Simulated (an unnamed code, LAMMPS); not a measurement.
# Pair distribution: Crystalline Si sphere of radius 0.8 nm in amorphous Si, 1000 atoms

Cell 27.35 × 27.35 × 27.35 Å, Si1000, 1000 atoms. Prepared with modified Tersoff potential of Kumagai et al. (Si.tersoff.mod) run with LAMMPS: the sphere held while the rest melts and cools at 10 K/ps, then all annealed 20 ps at 900 K and minimised. 

Computed with PBE, support functions at accuracy medium on the grid of 420 eV (PAW; the unnamed code).

Geometry partly relaxed: the largest remaining force component is 0.402 eV/Å.

(r (Å), g(r)): (1.850, 0.000); (1.950, 0.000); (2.050, 0.000); (2.150, 0.000); (2.250, 0.154); (2.350, 7.97); (2.450, 2.96); (2.550, 0.335); (2.650, 0.125); (2.750, 0.043); (2.850, 0.044); (2.950, 0.037); (3.050, 0.066); (3.150, 0.095); (3.250, 0.216); (3.350, 0.412); (3.450, 0.676); (3.550, 1.04); (3.650, 1.52); (3.750, 2.00); (3.850, 2.67); (3.950, 2.18); (4.050, 1.56); (4.150, 1.28); (4.250, 1.05); (4.350, 0.952); (4.450, 0.988); (4.550, 1.09); (4.650, 0.855); (4.750, 0.779); (4.850, 0.698); (4.950, 0.654); (5.050, 0.619); (5.150, 0.681); (5.250, 0.732); (5.350, 0.791); (5.450, 0.913); (5.550, 1.05); (5.650, 1.05); (5.750, 1.10); (5.850, 1.20); (5.950, 1.28); (6.050, 1.06); (6.150, 0.926); (6.250, 0.749); (6.350, 0.788); (6.450, 0.841); (6.550, 0.952); (6.650, 1.13); (6.750, 1.13); (6.850, 1.07); (6.950, 1.07)

Task: What do the first shell and the bonding look like?

Result: 
coordination (neighbours within 2.815 Å): 1.2 % 3-fold, 92.2 % 4-fold, 6.6 % 5-fold
Si-Si bonds, mean ± spread: 2.391 ± 0.065 Å
bond angles, mean ± spread: 108.7° ± 12.6°
